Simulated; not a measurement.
## A computed series for BN: response to strain

Base system: BN in the h-BN type structure (space group P6_3/mmc, No. 194; a = 2.506 Å, c = 6.615 Å; layered, stacked along the Cartesian z axis). Axes: x lies along a and z along c of the hexagonal cell.

Strains are applied to the cell and any free atomic positions relax.

Method: PBE-D3(BJ), PAW, 420 eV (no spin-orbit coupling).

Candidates:
(a) isotropic strain +0.95 %
(b) tensor shear ε_yz = +1.16 %
(c) tensor shear ε_xy = +3.20 %

Notes on the quantities. energy relative to the base: free energy F.

Problem. Order them by energy relative to the base, highest first.

Solution. (c) tensor shear ε_xy = +3.20 % (+39 meV/atom), (a) isotropic strain +0.95 % (+5.4 meV/atom), (b) tensor shear ε_yz = +1.16 % (+0.1 meV/atom)

Whether these cells are dynamically stable was not tested.
